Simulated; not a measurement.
**A self-consistent single point of ZrCl₃ (P3, 8 atoms in the cell) with the unnamed code**

Level of theory: PBEsol, default PAW files made with PBE (plane waves; the unnamed code).

Input:

Unnamed-code input:
```yaml
# ZrCl3
crystal:
  lattice:
    - [6.278248, 0.000000, 0.000000]
    - [-3.139124, 5.437123, 0.000000]
    - [0.000000, 0.000000, 6.638075]
  atoms:
    - { symbol: Zr, position: [0.666667, 0.333333, 0.007532], spin: 1.0 }
    - { symbol: Zr, position: [0.333333, 0.666667, 0.000000], spin: 1.0 }
    - { symbol: Cl, position: [0.662530, 0.662530, 0.228420] }
    - { symbol: Cl, position: [0.337470, 0.337470, 0.771580] }
    - { symbol: Cl, position: [0.337470, 0.000000, 0.228420] }
    - { symbol: Cl, position: [0.662530, 0.000000, 0.771580] }
    - { symbol: Cl, position: [0.000000, 0.337470, 0.228420] }
    - { symbol: Cl, position: [0.000000, 0.662530, 0.771580] }
basis:
  ecutwfc: 420.0
kpoints:
  mp_grid: { grid: [4, 4, 3] }
hamiltonian:
  xc: pbesol
  pseudopotentials: { kind: paw }
magnetization:
  spin_polarized: true
scf:
  occupations: { method: gaussian, width: 0.1 }
output:
  forces: true
  eigenvalues: true
  stress: true
```

Output (repeated stretches shortened):

```
WARN the atoms were moved onto the symmetric positions of the space group found under crystal.symmetry.tolerance 1.0e-5 (fractional …
WARN dft: RAYON_NUM_THREADS=1 ignored (pool sized by the plan → 1); use --threads N
Pseudopotentials: kind: paw
Pseudopotential: Zr, paw, valence charge 12
Pseudopotential: Cl, paw, valence charge 7
Crystal: 8 atoms, lattice volume = 226.595 Å³
Basis set: ecut = 420 eV, 4487 PW (Γ), exchange–correlation on 90×90×90 points (8 copies of the dense FFT grid, shifted against one another)
Bands: 42, of which v1, the nominal top of the filled ones, is band 33 counted from 1 (32 counted from 0)
Symmetry: 3 space group operations
Space group: P3 (ITA 143), of the structure as read, at distance tolerance 6.1e-5 Å
Magnetic group: BNS 143.1 (UNI 1231), of the structure as read, at distance tolerance 6.1e-5 Å
k-points: 10 of 48 (time reversal used)
PAW frozen core: Zr, regenerated for the run's functional, and the local potential with it
PAW frozen core: Cl, regenerated for the run's functional, and the local potential with it
Initial density: superposition of atomic densities (chi_scale 0.1, normalization cell, long waves kept (reshape's long-wave potential 0.17 eV rms))
Starting moments: Σ|m| = 2 μB on 2 of 8 sites
Initial wavefunctions: pseudopotential atomic-orbital guess
Eigensolver: davidson
Functional: x = pbesol(κ = 0.804, μ = 0.12345679012345678), c = pbesol(β = 0.046)
SCF iter   1: F=—  HF=-14641.994322 eV  |F-HF|=—  |Δ(HF+E_count)|=         —  Δρ=3.34e-2 (↑3.31e-2 ↓3.34e-2)  dr2=3.43e1  dr2_m=3.82e-2  M=1.945 μB ∫|m|=2.009 μB  β_m=0.30  ethr=3.10e-3  ⟨swp⟩=6.5  Hψ=3574  notcnv=0
Mixer restart at iter 1: flushing history
all-band conjugate gradients solve this SCF's bands
preconditioner: auto → Kerker (q_TF=auto, 2.221 Å⁻¹)
spin=Collinear: Kerker preconditioning applied to the charge; magnetization (m = ρ↑ − ρ↓) channel mixes plain (no charge-response kernel on spin).
SCF iter   2: F=—  HF=-14639.226093 eV  |F-HF|=—  |Δ(HF+E_count)|=    2.77e0  Δρ=2.13e-2 (↑2.03e-2 ↓2.13e-2)  dr2=1.62e1  dr2_m=1.98e-2  M=1.979 μB ∫|m|=2.047 μB  β_m=0.56  ethr=3.10e-3  ⟨swp⟩=3.9  Hψ=1825  notcnv=0  defer=52
   [... lines left out ...]
SCF iter  12: F=—  HF=-14635.709938 eV  |F-HF|=—  |Δ(HF+E_count)|=   4.08e-7  Δρ=3.03e-6 (↑3.03e-6 ↓1.26e-6)  dr2=1.03e-7  dr2_m=3.14e-9  M=1.993 μB ∫|m|=2.080 μB  β_m=1.00  ethr=2.85e-10  ⟨swp⟩=2.0  Hψ=1237  notcnv=0  defer=59
SCF iter  13: F=—  HF=-14635.709938 eV  |F-HF|=—  |Δ(HF+E_count)|=   4.48e-8  Δρ=2.30e-6 (↑2.30e-6 ↓6.89e-7)  dr2=2.82e-8  dr2_m=3.16e-9  M=1.993 μB ∫|m|=2.080 μB  β_m=0.96  ethr=1.56e-10  ⟨swp⟩=2.4  Hψ=1528  notcnv=0  defer=59
SCF iter  14: F=—  HF=-14635.709938 eV  |F-HF|=—  |Δ(HF+E_count)|=   1.84e-8  Δρ=1.13e-6 (↑1.13e-6 ↓2.86e-7)  dr2=1.14e-8  dr2_m=5.98e-10  M=1.993 μB ∫|m|=2.080 μB  β_m=0.98  ethr=4.28e-11  ⟨swp⟩=2.4  Hψ=1225  notcnv=0  defer=59
SCF iter  15: F=-14635.709938 eV  HF=-14635.709938 eV  |F-HF|=6.82e-10  |Δ(HF+E_count)|=   3.57e-9  Δρ=1.69e-7 (↑1.69e-7 ↓1.40e-7)  dr2=8.03e-10  dr2_m=3.40e-12  M=1.993 μB ∫|m|=2.080 μB  ethr=1.72e-11  ⟨swp⟩=9.2  Hψ=3015  notcnv=0
SCF 1 converged in 15 iterations: F = -14635.709938 eV  dr2 = 8.03e-10
SCF converged after 15 iterations
Magnetization: 1.9932 μB (33.9966 up, 32.0034 down)
Absolute magnetization: 2.0792 μB (∫|ρ↑−ρ↓|, with the PAW one-centre terms)
Spin contamination: 0.0069 ħ² per cell (⟨S²⟩ above its minimum at these occupations)
Per-site moments (μB) at R_I (Å): [(0.4946363165491397, 1.04971929776589), (0.5048134733364685, 1.0617365361643964), (0.02209188848469088, 1.04971929776589), (0.020614906762953706, 1.0617365361643964), (0.022091888484690826, 1.0497192977658902), [...]
Free energy (F): -14635.709938 eV
Harris-Foulkes:  -14635.709938 eV  (|F-HF|=6.82e-10)
Internal energy: -14635.685511 eV  (E = F + TS)
E sigma→0 (E₀):  -14635.697725 eV
Entropy (-TS):   -0.024427 eV (-3.053 meV/atom)
Fermi energy:    5.247896 eV
--- Per-component energies (eV) ---
  E_band       = -568.798614
  E_kinetic    = 1624.454126
  E_local      = -4329.735657  (includes V_loc(G=0)·N_el)
  E_nonlocal   = 335.001886
  E_hartree    = 1525.583626
  E_xc         = -953.281079
  E_vxc        = -1104.233792  (∫ρ·V_xc dr)
  E_paw        = -9649.893471  (= ΣΔE_a)
  E_vpaw       = -145.452924  (= ΣTr[D̂ρ^β])
  E_aug_tail   = 0.000607  (compensation charges beyond the density's cutoff)
  E_ewald      = -3188.617583
  E_core_change = 0.802034  (= ΣΔE_core)
  E_smearing   = -0.024427  (= −TS)
  E_closure    = 0.000000  (closes the sum)
  Σ components = -14635.709938   (vs F -14635.709938, Δ=0.00e0)
--- Forces (eV/Å), atoms counted from 1 ---
  atom   1  Zr     0.00000000    -0.00000000    -0.51617988
  atom   2  Zr    -0.00000000     0.00000000    -0.20556395
  atom   3  Cl    -0.12158802    -0.11240535    -0.27268235
  atom   4  Cl     0.16740500     0.21604016     0.51326295
  atom   5  Cl     0.15813990    -0.04909564    -0.27268235
  atom   6  Cl    -0.27079877     0.03695690     0.51326295
  atom   7  Cl    -0.03655188     0.16150099    -0.27268235
  atom   8  Cl     0.10339377    -0.25299707     0.51326295
  max |Σ_I F_I| component: 2.04e-6 eV/Å
--- Stress (GPa, compression-positive) ---
       -3.161446      -0.000000       0.000000
        0.000000      -3.161446       0.000000
        0.000000       0.000000      -2.627187
  P = ⅓ Tr σ = -2.9834 GPa (-29.834 kbar)
  The stress holds the Pulay correction. Without it, at fixed plane waves, as pw.x and ABINIT print it: P = -2.9911 GPa
--- Band table (eV; the first three rows and the last of 20) ---
  k-point 0 ↑: bands = ["-45.3327", "-45.3157", "-23.5252", "-23.5252", "-23.4383", "-23.3863", "-23.3863", "-23.3782", "-11.6612", "-11.0897", "-11.0897", "-11.0399", "-10.8750", "-10.8750", "-1.1455", "-0.8840", "-0.6176", "-0.6176", "-0.2459", [...]
  k-point 1 ↑: bands = ["-45.3327", "-45.3157", "-23.5251", "-23.5251", "-23.4384", "-23.3863", "-23.3863", "-23.3782", "-11.6239", "-11.0913", "-11.0913", "-11.0855", "-10.8736", "-10.8736", "-0.8949", "-0.8180", "-0.5913", "-0.5910", "-0.2899", [...]
  k-point 2 ↑: bands = ["-45.3306", "-45.3179", "-23.5323", "-23.5116", "-23.4307", "-23.4006", "-23.3881", "-23.3766", "-11.5530", "-11.1346", "-11.1107", "-11.0323", "-10.9378", "-10.8764", "-1.0940", "-0.9846", "-0.6831", "-0.4504", "-0.2944", [...]
  k-point 9 ↓: bands = ["-44.9235", "-44.9177", "-23.0779", "-23.0193", "-22.9664", "-22.9119", "-22.9057", "-22.8903", "-11.3206", "-11.1792", "-11.1430", "-10.9942", "-10.9374", "-10.8791", "-0.9022", "-0.7500", "-0.5677", "-0.4605", "-0.4262", [...]
```

The run converged in 15 iterations.

The starting cell comes from a database of computed structures (which also holds hypothetical and non-ambient phases and stackings), without a prior relaxation at this level. Its lattice was rescaled by up to half a per cent. One atom was moved a little off its site on purpose. The magnetic order is the one reached from the typed start; others were not searched systematically. The unnamed code's pressure includes its estimate of the finite-basis (Pulay) stress.
